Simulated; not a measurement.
A 55-atom cell of C interstitial in bcc Mo, charge 0, off equilibrium (a step of a relaxation). The numbers are results of PBE, PAW (plane waves to 420 eV), not measurements. 4×4×4 shifted k-points, no spin polarisation. The relaxation began from host sites. No random moves were made, so the site's symmetry is held. Other starts of this defect can end lower.

```
55
Lattice="9.482 0.000 0.000 0.000 9.482 0.000 0.000 0.000 9.482" Properties=species:S:1:pos:R:3 pbc="T T T"
Mo     0.000     0.000     0.000
Mo     1.580     1.580     1.580
Mo     0.000     0.000     3.161
Mo     1.580     1.580     4.741
Mo     0.000     0.000     6.322
Mo     1.580     1.580     7.902
Mo     0.000     3.161     0.000
Mo     1.580     4.741     1.580
Mo     0.000     3.161     3.161
Mo     1.580     4.741     4.741
Mo     0.000     3.161     6.322
Mo     1.580     4.741     7.902
Mo     0.000     6.322     0.000
Mo     1.580     7.902     1.580
Mo     0.000     6.322     3.161
Mo     1.580     7.902     4.741
Mo     0.000     6.322     6.322
Mo     1.580     7.902     7.902
Mo     3.161     0.000     0.000
Mo     4.741     1.580     1.580
Mo     3.161     0.000     3.161
Mo     4.741     1.580     4.741
Mo     3.161     0.000     6.322
Mo     4.741     1.580     7.902
Mo     3.161     3.161     0.000
Mo     4.741     4.741     1.580
Mo     3.161     3.161     3.161
Mo     4.741     4.741     4.741
Mo     3.161     3.161     6.322
Mo     4.741     4.741     7.902
Mo     3.161     6.322     0.000
Mo     4.741     7.902     1.580
Mo     3.161     6.322     3.161
Mo     4.741     7.902     4.741
Mo     3.161     6.322     6.322
Mo     4.741     7.902     7.902
Mo     6.322     0.000     0.000
Mo     7.902     1.580     1.580
Mo     6.322     0.000     3.161
Mo     7.902     1.580     4.741
Mo     6.322     0.000     6.322
Mo     7.902     1.580     7.902
Mo     6.322     3.161     0.000
Mo     7.902     4.741     1.580
Mo     6.322     3.161     3.161
Mo     7.902     4.741     4.741
Mo     6.322     3.161     6.322
Mo     7.902     4.741     7.902
Mo     6.322     6.322     0.000
Mo     7.902     7.902     1.580
Mo     6.322     6.322     3.161
Mo     7.902     7.902     4.741
Mo     6.322     6.322     6.322
Mo     7.902     7.902     7.902
C      3.161     0.790     1.580
```

Task: Which atoms (counted from 1) feel the largest forces, and how much energy is released by the end of this relaxation?

Result: 
```csv
atom,Fx,Fy,Fz,size (eV/Å)
Mo2,-6.97,3.76,0.00,7.92
Mo21,0.00,-3.76,6.97,7.92
Mo19,0.00,-3.76,-6.97,7.92
Mo20,6.97,3.76,0.00,7.92
```
Relaxation lowers the energy by 3.19 eV.
